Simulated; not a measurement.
Starting structure for the (111) surface of rock-salt NbC in its 1x1 cell (cut with top plane Nb, bottom plane C), outermost plane spacing 1.29 Å in the ideal cut.

```yaml
crystal:
  lattice:
    - [3.17153, 0.00000, 0.00000]
    - [-1.58576, 2.74662, 0.00000]
    - [0.00000, 0.00000, 28.00000]
  atoms:
    - { symbol: C, position: [0.66667, 0.33333, 0.29191] }
    - { symbol: Nb, position: [0.33333, 0.66667, 0.33815] }
    - { symbol: C, position: [0.00000, 0.00000, 0.38440] }
    - { symbol: Nb, position: [0.66667, 0.33333, 0.43064] }
    - { symbol: C, position: [0.33333, 0.66667, 0.47688] }
    - { symbol: Nb, position: [0.00000, 0.00000, 0.52312] }
    - { symbol: C, position: [0.66667, 0.33333, 0.56936] }
    - { symbol: Nb, position: [0.33333, 0.66667, 0.61560] }
    - { symbol: C, position: [0.00000, 0.00000, 0.66185] }
    - { symbol: Nb, position: [0.66667, 0.33333, 0.70809] }
```

The numbers are results of PBE (plane waves to 420 eV, PAW), not measurements.

Set-up: 10 atoms, C5Nb5, 11.7 Å thick at the start; mesh 14x14x1; 0.1 eV smearing; dipole correction on; all atoms relaxed; start symmetry kept, larger cells not searched; no spin, no spin-orbit, no U.

Task: Which atoms move most when this structure relaxes, how far, and what energy is gained?

Result: the energy falls by 0.64 eV. Moves over a fifth of the largest (Å, atoms counted from 1):

| atom | Δx | Δy | Δz |
|---|---|---|---|
| C1 | 0.00 | 0.00 | 0.18 |
| Nb10 | 0.00 | 0.00 | -0.13 |
| Nb2 | 0.00 | 0.00 | -0.11 |
| C9 | 0.00 | 0.00 | 0.06 |
| C3 | 0.00 | 0.00 | 0.04 |

Path of the relaxation:

```csv
step,E − E_final (eV),largest force component (eV/Å)
1,0.644,3.035
2,0.103,1.269
3,0.019,0.469
4,0.002,0.217
5,0.000,0.049
6,0.000,0.012
```
